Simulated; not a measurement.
```xyz
168
Lattice="5.1262 0.0003 0.0335 5.1267 10.8736 -0.1277 -0.2550 0.5151 26.3566" Properties=species:S:1:pos:R:3 pbc="T T T"
B      7.1688    10.6536     2.1769
B      9.7361    10.6540     2.2151
B      4.6078     3.4252     2.2649
B      2.0445     3.4187     2.2679
B      7.1699     7.0527     2.2287
B      4.6074     7.0489     2.2169
B      5.9035     1.4277     1.2554
B      3.3266     1.4226     1.2428
B      3.3249     5.0742     1.2019
B      5.9045     5.0755     1.2159
B      5.8782     8.7125     1.0437
B      8.4747     8.6827     1.1155
B      9.7169    10.7106     4.7970
B      7.1530    10.7123     4.7795
B      2.0268     3.4631     4.8539
B      4.5902     3.4644     4.8661
B      4.5905     7.0935     4.8147
B      7.1530     7.0934     4.8270
B      3.3167     1.6220     3.6211
B      5.8801     1.6226     3.6370
B      5.8817     5.2556     3.5821
B      3.3155     5.2553     3.5660
B      8.4445     8.8755     3.5354
B      5.8793     8.8779     3.5120
B      7.1362    10.7516     7.3439
B      9.6994    10.7514     7.3595
B      4.5728     3.5026     7.4316
B      2.0098     3.5024     7.4165
B      7.1361     7.1282     7.3941
B      4.5731     7.1284     7.3798
B      5.8628     1.6693     6.1891
B      3.2998     1.6691     6.1724
B      3.2997     5.2963     6.1166
B      5.8633     5.2963     6.1333
B      5.8631     8.9205     6.0782
B      8.4264     8.9203     6.0958
B      9.6823    10.7893     9.9200
B      7.1192    10.7897     9.9083
B      1.9927     3.5398     9.9783
B      4.5558     3.5394     9.9919
B      4.5559     7.1675     9.9448
B      7.1190     7.1664     9.9549
B      3.2824     1.7090     8.7333
B      0.7198     1.7089     8.7166
B      5.8459     5.3349     8.6955
B      3.2828     5.3348     8.6788
B      8.4093     8.9595     8.6588
B      5.8460     8.9594     8.6419
B      7.1021    10.8258    12.4820
B      9.6653    10.8184    12.4697
B      4.5389     3.5750    12.5351
B      1.9755     3.5700    12.5324
B      7.1022     7.1999    12.4953
B      4.5389     7.2025    12.5166
B      0.7037     1.7457    11.2812
B      3.2644     1.7458    11.2980
B      3.2652     5.3749    11.2433
B      5.8294     5.3749    11.2598
B      5.8278     8.9998    11.2068
B      8.3934     8.9998    11.2235
B      9.6499    10.6875    14.8290
B      7.0860    10.7414    14.9851
B      1.9590     3.4566    14.9375
B      4.5240     3.4765    14.8538
B      4.5213     7.1424    15.0714
B      7.0868     7.0595    14.8110
B      3.2442     1.7747    13.8973
B      0.6894     1.7743    13.8811
B      5.8217     5.4183    13.8536
B      3.2379     5.4183    13.8377
B      8.3899     9.0210    13.8141
B      5.7970     9.0210    13.7978
N      4.6168     0.7219     1.0555
N      2.0528     0.7438     1.0661
N      7.1797     4.3447     1.0193
N      4.6159     4.3984     0.9894
N      4.6119     7.9456     0.9925
N      7.1795     7.9657     0.9830
N      5.8835     2.5371     2.2961
N      3.3319     2.5362     2.2788
N      3.3187     6.1526     2.2486
N      5.8957     6.1540     2.2633
N      5.8877     9.7786     2.1999
N      8.4533     9.7786     2.2166
N      2.0354     0.7259     3.6154
N      4.5983     0.7257     3.6299
N      4.5988     4.3498     3.5679
N      7.1617     4.3449     3.5939
N      7.1616     7.9761     3.5346
N      4.5989     7.9723     3.5293
N      3.3090     2.5587     4.8722
N      5.8710     2.5588     4.8889
N      5.8722     6.1833     4.8379
N      3.3081     6.1834     4.8214
N      8.4348     9.8089     4.8003
N      5.8719     9.8088     4.7830
N      4.5813     0.7653     6.1928
N      2.0182     0.7656     6.1774
N      7.1446     4.3887     6.1547
N      4.5815     4.3892     6.1352
N      4.5816     8.0143     6.0870
N      7.1447     8.0146     6.0999
N      5.8543     2.5968     7.4539
N      3.2913     2.5967     7.4372
N      3.2914     6.2209     7.3835
N      5.8546     6.2210     7.4001
N      5.8548     9.8462     7.3469
N      8.4177     9.8463     7.3638
N      2.0011     0.8040     8.7398
N      4.5642     0.8042     8.7546
N      4.5643     4.4278     8.6992
N      2.0013     4.4277     8.6843
N      7.1276     8.0531     8.6619
N      4.5645     8.0530     8.6480
N      3.2741     2.6343    10.0007
N      5.8374     2.6344    10.0173
N      5.8376     6.2595     9.9625
N      3.2742     6.2594     9.9459
N      8.4008     9.8853     9.9256
N      5.8375     9.8852     9.9089
N      4.5471     0.8434    11.3178
N      1.9840     0.8430    11.3079
N      1.9842     4.4658    11.2483
N      4.5473     4.4668    11.2600
N      4.5475     8.0925    11.2123
N      7.1106     8.0944    11.2209
N      5.8199     2.6704    12.5824
N      3.2573     2.6705    12.5661
N      3.2540     6.2959    12.5064
N      5.8237     6.2959    12.5229
N      5.8199     9.9225    12.4729
N      8.3844     9.9225    12.4894
N      1.9670     0.8915    13.9091
N      4.5297     0.8986    13.9030
N      4.5301     4.5439    13.8304
N      1.9667     4.5041    13.8299
N      7.0935     8.1467    13.7922
N      4.5305     8.1180    13.7892
N      3.2643     2.7819    15.1407
N      5.7785     2.7803    15.1557
N      5.8350     6.3596    15.0986
N      3.2072     6.3594    15.0828
N      8.3888     9.9781    15.0455
N      5.7822     9.9798    15.0285
Mg     7.0511     5.8588    16.9504
Mg     1.9131     0.4893    17.5434
Mg     4.4981     8.9586    16.6893
Mg     4.4796     2.2598    17.0857
Mg     7.0255     8.6546    18.7730
Mg     1.9025     3.3677    18.8169
Mg     9.5971    10.7521    19.0769
Mg     4.4679     5.2304    18.7264
Mg     1.8965     0.7287    20.7295
Mg     7.0112     6.1147    20.3908
Mg     4.4551     2.5716    20.5306
Mg     4.4448     7.9612    20.4104
Mg     1.8768     3.4845    22.0980
Mg     6.9911     8.8688    21.9940
Mg     4.4357     5.2799    21.9603
Mg     4.4481    10.7546    22.1625
Mg     6.9709     6.2276    23.5986
Mg     1.8846     0.7629    23.9683
Mg     4.3991     8.0448    23.6359
Mg     4.4282     2.6047    23.8143
Mg     6.9389     8.8215    25.2442
Mg     1.8263     3.7118    25.3532
Mg     4.4465    10.7905    25.4832
Mg     4.3926     5.3378    25.1164
```

The first 144 atoms are the substrate (BN-zb), the rest the film (Mg).

Level of theory: PBE (plane waves to 420 eV, PAW). Spin–orbit coupling is left out; the runs are not spin-polarised; PBE gaps are too small against experiment. Its k-point mesh 6×3×1, Fermi–Dirac width 0.05 eV.

Q: Describe the bonding at the interfaces and give the barriers.

A: A periodic stack without vacuum, hcp Mg (1 1 0) on zinc-blende BN (1 1 0) (film strained to the substrate, started from cuts of the bulks and a machine-learned relaxation; slabs B72N72 and Mg24, both on their formulas): substrate slab B72N72, film Mg24, surface cells [[0, -2], [3, -2]] and [[1, 0], [1, 2]], film strained by -1.9 and -1.0 %, outermost planes BN/BN and Mg/Mg as cut.
- interface area: 55.7 Å²
- period: 26.36 Å
- heights between the nearest atoms of the two slabs at the two interfaces: 1.63 and 1.78 Å
- Mg–N contacts across the interfaces within 1.22 times the sum of covalent radii: 10, mean 2.29 Å
- B–Mg contacts across the interfaces within 1.22 times the sum of covalent radii: 8, mean 2.55 Å
- hole barrier (PBE): 2.74 eV
- electron barrier (PBE): 1.72 eV
